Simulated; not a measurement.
Consider a periodic stack without vacuum, hcp Ru (1 0 0) on germanium (0 0 1), half a monolayer of S at both interfaces (film strained to the substrate, started from cuts of the bulks and a machine-learned relaxation; slabs Ge24 and Ru24S2, which can lie off the formulas): substrate slab Ge24, film Ru24S2, surface cells [[-2, 0], [-1, -1]] and [[3, 0], [0, 1]], film strained by -5.1 and -0.2 %, outermost planes Ge/Ge and Ru/Ru as cut, which need not be the usual terminations and can put a slab off its formula. Its start:

```
CELL_PARAMETERS angstrom
      8.14587     0.00000     0.10407
      0.00000     4.07294     0.02573
     -0.25056    -0.46977    27.11115
ATOMIC_POSITIONS crystal
  Ge 0.59336 0.12496 0.03121
  Ge 0.01913 0.15136 0.04594
  Ge 0.85929 0.67504 0.97904
  Ge 0.19556 0.65007 0.98742
  Ge 0.77511 0.59814 0.14524
  Ge 0.30434 0.59717 0.14022
  Ge 0.55084 0.62630 0.08354
  Ge 0.03517 0.64777 0.09844
  Ge 0.52408 0.08843 0.25201
  Ge 0.03345 0.08786 0.24574
  Ge 0.77318 0.09905 0.19788
  Ge 0.28952 0.09918 0.19380
  Ge 0.77594 0.60124 0.35250
  Ge 0.26029 0.60427 0.35774
  Ge 0.51510 0.59176 0.30524
  Ge 0.02639 0.59085 0.29893
  Ge 0.51691 0.11256 0.45252
  Ge 0.99836 0.16046 0.46744
  Ge 0.77651 0.10633 0.40507
  Ge 0.24564 0.11013 0.41125
  Ge 0.68588 0.11628 0.57225
  Ge 0.35100 0.13894 0.56081
  Ge 0.54481 0.61690 0.50519
  Ge 0.95000 0.66812 0.51926
  Ru 0.57972 0.13824 0.65801
  Ru 0.89962 0.12470 0.67172
  Ru 0.25179 0.16699 0.65658
  Ru 0.47517 0.63159 0.59499
  Ru 0.80846 0.61768 0.60509
  Ru 0.14687 0.70798 0.58916
  Ru 0.33981 0.14624 0.75316
  Ru 0.67198 0.14554 0.75805
  Ru 0.01833 0.15772 0.75874
  Ru 0.40918 0.65678 0.69733
  Ru 0.73611 0.63402 0.70328
  Ru 0.08708 0.64786 0.70051
  Ru 0.13714 0.14937 0.85365
  Ru 0.45847 0.15266 0.85002
  Ru 0.81022 0.16392 0.84738
  Ru 0.19326 0.65589 0.79778
  Ru 0.51436 0.64579 0.79263
  Ru 0.86104 0.65779 0.79215
  Ru 0.06548 0.16093 0.95522
  Ru 0.39499 0.10748 0.96155
  Ru 0.73442 0.17636 0.94564
  Ru 0.96357 0.65783 0.89236
  Ru 0.29497 0.64129 0.89412
  Ru 0.64692 0.67175 0.87804
  S  0.03565 0.22170 0.60212
  S  0.51273 0.59312 0.94855
```

The start was prepared with a machine-learned potential, and the result is one local minimum, with the in-plane cell held and forces under 0.04 eV/Å; the film can end far from its bulk form.

These are PBE (plane waves to 420 eV, PAW) values and carry that method's errors. Scalar-relativistic, without spin–orbit coupling; the runs are not spin-polarised; PBE gaps are too small against experiment. Its k-point mesh 3×6×1, Fermi–Dirac width 0.05 eV.

Task: Predict the relaxed interface.

Result: 
- period = 26.82 Å
- heights between the outermost atoms of the two slabs at the two interfaces = -0.16 and -0.16 Å (negative: the slabs' outermost atoms overlap in height)
- Ge–Ru contacts across the interfaces within 1.22 times the sum of covalent radii = 32, mean 2.57 Å
- Ge–S contacts across the interfaces within 1.22 times the sum of covalent radii = 2, mean 2.72 Å
